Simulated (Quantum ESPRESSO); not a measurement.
Worked example: self-consistent single point of PtAu (P-6m2, 2 atoms in the cell) in Quantum ESPRESSO

Method: LDA (PZ), GBRV 1.5 ultrasoft (LDA) pseudopotentials (plane waves; Quantum ESPRESSO 7.5).

The input file:

```fortran
&CONTROL
  calculation = 'scf',
  prefix = 'scf',
  outdir = './work',
  pseudo_dir = './',
  tprnfor = .true.,
  tstress = .true.,
/
&SYSTEM
  ibrav = 0,
  nat = 2,
  ntyp = 2,
  ecutwfc = 40,
  ecutrho = 320,
  occupations = 'smearing',
  smearing = 'gaussian',
  degauss = 0.0073499,
/
&ELECTRONS
  conv_thr = 1.0d-10,
/
ATOMIC_SPECIES
Pt   195.0840  pt_lda_v1.4.uspp.F.UPF
Au   196.9666  au_lda_v1.uspp.F.UPF
ATOMIC_POSITIONS {alat}
Pt    0.5000000000    0.2886751346    0.0000000000
Au    0.0000000000    0.0000000000    0.8640762302
K_POINTS {automatic}
10 10 5  0 0 0
CELL_PARAMETERS {angstrom}
   2.7851437360     0.0000000000     0.0000000000
  -1.3925718680     2.4120052286     0.0000000000
   0.0000000000     0.0000000000     4.8131530000
```

Log, with long lists cut:

```
     Message from routine setup:
     using ibrav=0 with symmetry is DISCOURAGED, use correct ibrav instead
     G-vector sticks info
     --------------------
     sticks:   dense  smooth     PW     G-vecs:    dense   smooth      PW
     Sum         595     313     91                20985     7429    1299

     bravais-lattice index     =            0
     lattice parameter (alat)  =       5.2632  a.u.
     unit-cell volume          =     218.1987 (a.u.)^3
     number of atoms/cell      =            2
     number of atomic types    =            2
     number of electrons       =        27.00
     number of Kohn-Sham states=           18
     kinetic-energy cutoff     =      40.0000  Ry
     charge density cutoff     =     320.0000  Ry
     scf convergence threshold =      1.0E-10
     mixing beta               =       0.7000
     number of iterations used =            8  plain     mixing
     Exchange-correlation= SLA  PZ   NOGX NOGC
                           (   1   1   0   0   0   0   0)

     crystal axes: (cart. coord. in units of alat)
               a(1) = (   1.000000   0.000000   0.000000 )
               a(2) = (  -0.500000   0.866025   0.000000 )
               a(3) = (   0.000000   0.000000   1.728152 )

     reciprocal axes: (cart. coord. in units 2 pi/alat)
               b(1) = (  1.000000  0.577350 -0.000000 )
               b(2) = (  0.000000  1.154701  0.000000 )
               b(3) = (  0.000000 -0.000000  0.578653 )

     ./pt_lda_v1.4.uspp.F.UPF
     Pseudo is Ultrasoft + core correction, Zval = 16.0
     Using radial grid of  985 points,  6 beta functions with:
     Q(r) pseudized with  8 coefficients,  rinner =    1.300   1.300   1.300
                                                       1.300   1.300

     ./au_lda_v1.uspp.F.UPF
     Pseudo is Ultrasoft + core correction, Zval = 11.0
     Using radial grid of  985 points,  7 beta functions with:
     Q(r) pseudized with  6 coefficients,  rinner =    1.900   1.900   1.900
                                                       1.900   1.900   1.900
                                                       1.900

     atomic species   valence    mass     pseudopotential
     Pt               16.00   195.08400     Pt( 1.00)
     Au               11.00   196.96660     Au( 1.00)

     12 Sym. Ops. (no inversion) found

   Cartesian axes

     site n.     atom                  positions (alat units)
         1        Pt     tau(   1) = (   0.5000000   0.2886751   0.0000000  )
         2        Au     tau(   2) = (   0.0000000   0.0000000   0.8640762  )

     number of k points=    42  Gaussian smearing, width (Ry)=  0.0073
                       cart. coord. in units 2pi/alat
        k(    1) = (   0.0000000   0.0000000   0.0000000), wk =   0.0040000
        k(    2) = (   0.0000000   0.0000000   0.1157305), wk =   0.0080000
        k(    3) = (   0.0000000   0.0000000   0.2314611), wk =   0.0080000
   [... 39 lines left out ...]

     Dense  grid:    20985 G-vectors     FFT dimensions: (  30,  30,  54)

     Smooth grid:     7429 G-vectors     FFT dimensions: (  24,  24,  40)

     Initial potential from superposition of free atoms

     starting charge      26.4999, renormalised to      27.0000

     negative rho (up, down):  1.883E-01 0.000E+00

     Self-consistent Calculation

     iteration #  1     ecut=    40.00 Ry     beta= 0.70
     Davidson diagonalization with overlap
     ethr =  1.00E-02,  avg # of iterations =  3.7

     negative rho (up, down):  1.726E-01 0.000E+00

     total energy              =    -325.42885185 Ry
     estimated scf accuracy    <       0.71014904 Ry

     iteration #  2     ecut=    40.00 Ry     beta= 0.70
     Davidson diagonalization with overlap
     ethr =  2.63E-03,  avg # of iterations =  2.0

     negative rho (up, down):  1.777E-01 0.000E+00

     total energy              =    -325.44390118 Ry
     estimated scf accuracy    <       0.88311482 Ry

     iteration #  3     ecut=    40.00 Ry     beta= 0.70
     Davidson diagonalization with overlap
     ethr =  2.63E-03,  avg # of iterations =  2.1

     negative rho (up, down):  1.771E-01 0.000E+00

     total energy              =    -325.63386207 Ry
     estimated scf accuracy    <       0.65102874 Ry

   [... 6 blocks of this kind left out ...]

     iteration # 10     ecut=    40.00 Ry     beta= 0.70
     Davidson diagonalization with overlap
     ethr =  2.39E-10,  avg # of iterations =  1.0

     negative rho (up, down):  1.767E-01 0.000E+00

     total energy              =    -325.71100108 Ry
     estimated scf accuracy    <          2.2E-09 Ry

     iteration # 11     ecut=    40.00 Ry     beta= 0.70
     Davidson diagonalization with overlap
     ethr =  8.18E-12,  avg # of iterations =  2.4

     negative rho (up, down):  1.767E-01 0.000E+00

     End of self-consistent calculation

          k = 0.0000 0.0000 0.0000 (   919 PWs)   bands (ev):

   -34.2020 -34.2020 -34.1105   8.2725  10.8251  13.7492  13.7492  13.8151
    15.0375  15.0375  15.3136  15.3136  17.1739  17.5115  17.5115  21.9106
    33.2643  33.8368

          k = 0.0000 0.0000 0.1157 (   936 PWs)   bands (ev):

   -34.2021 -34.2021 -34.1109   8.5947  10.7796  13.7049  13.7210  13.7210
    14.8249  14.8249  15.6144  15.6144  15.8305  17.4753  17.4753  23.9343
    32.4449  34.4009

   [... 40 blocks of this kind left out ...]

     the Fermi energy is    18.0846 ev

!    total energy              =    -325.71100108 Ry
     estimated scf accuracy    <          2.3E-11 Ry
     smearing contrib. (-TS)   =      -0.00084903 Ry
     internal energy E=F+TS    =    -325.71015205 Ry

     The total energy is F=E-TS. E is the sum of the following terms:
     one-electron contribution =     -22.49526414 Ry
     hartree contribution      =      38.42969282 Ry
     xc contribution           =    -118.89330595 Ry
     ewald contribution        =    -222.75127478 Ry

     convergence has been achieved in  11 iterations

     negative rho (up, down):  1.767E-01 0.000E+00

     Forces acting on atoms (cartesian axes, Ry/au):

     atom    1 type  1   force =     0.00000000    0.00000000    0.00000000
     atom    2 type  2   force =     0.00000000   -0.00000000    0.00000000

     Total force =     0.000000     Total SCF correction =     0.000000

     negative rho (up, down):  1.767E-01 0.000E+00
          total   stress  (Ry/bohr**3)                   (kbar)     P=      -77.77
  -0.00053725   0.00000000   0.00000000          -79.03        0.00        0.00
   0.00000000  -0.00053725   0.00000000            0.00      -79.03        0.00
   0.00000000   0.00000000  -0.00051148            0.00        0.00      -75.24

   JOB DONE.
```

The run converged in 11 iterations.

The starting cell comes from a database of computed structures (which also holds hypothetical and non-ambient phases and stackings), without a prior relaxation at this level. Its lattice was rescaled by up to half a per cent. Spin polarisation is off. With a pressure of about -8 GPa the cell is away from its equilibrium volume at this level.
